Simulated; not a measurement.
Here is the system:

```xyz
2
Lattice="0.0000 2.0849 2.1664 2.1664 0.0000 2.1664 2.1664 2.0849 0.0000" Properties=species:S:1:pos:R:3 pbc="T T T"
C      0.0000     0.0000     0.0000
Ti     2.1664     2.0849     2.1664
```

No spin polarisation.

The values are results of PBE (plane waves to 420 eV, PAW, scalar-relativistic without spin-orbit coupling), earlier PAW set, not measurements. Settings: 23×23×23 k-points, 0.1 eV Fermi–Dirac smearing.

Question: Estimate the band gap.

Answer: Zero.

Question: Predict the stress (xx, yy, zz, yz, xz, xy; compression positive).

Answer: (4.9, 23.7, 4.9, 0.0, 0.0, 0.0) GPa.

Question: Estimate the space group.

Answer: I4/mmm (No. 139).

The cells carry an imposed strain or load. Whether these cells are dynamically stable was not tested. The final runs are not spin-polarised. The cell was made from TiC in the rock salt structure (space group Fm-3m, No. 225) by this change: uniaxial strain ε_yy = −3.76 %.

The program is an electronic-structure code.
